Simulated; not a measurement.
The starting structures come from a database of crystals and need not be the phases stable at ambient conditions.

 Where the default PAW files enter, the runs use the earlier of the program's two default sets.

# Evanescent states of SnF3 (Fm-3m, not sure to be the ambient phase, 8 atoms a cell, 21.0 Å³ an atom, -2 GPa at this level) along the normal of (001)

Calculation: r2SCAN (plane waves, PAW).

No gap correction and no spin-orbit coupling; mid-gap values are interpolated between computed energies.

Energies count from the valence-band top; κ is the least over a 6×6 mesh across the current.

```csv
E (eV),κ (1/Å),where
0.08,0.095,Γ
0.24,0.160,Γ
0.40,0.203,Γ
0.56,0.239,Γ
0.72,0.269,Γ
0.88,[?],Γ
1.04,[?],Γ
1.20,[?],Γ
1.36,[?],Γ
1.52,[?],off Γ
1.68,[?],off Γ
1.84,[?],off Γ
2.00,[?],off Γ
2.16,[?],off Γ
2.32,[?],off Γ
2.48,0.264,off Γ
2.64,0.237,off Γ
2.80,0.203,off Γ
2.96,0.158,off Γ
3.12,0.080,off Γ
```

Problem. Fill in the missing entries.

Solution. 
- 0.88, κ (1/Å): 0.296
- 1.04, κ (1/Å): 0.321
- 1.20, κ (1/Å): 0.346
- 1.36, κ (1/Å): 0.371
- 1.52, κ (1/Å): 0.368
- 1.68, κ (1/Å): 0.355
- 1.84, κ (1/Å): 0.341
- 2.00, κ (1/Å): 0.325
- 2.16, κ (1/Å): 0.308
- 2.32, κ (1/Å): 0.288
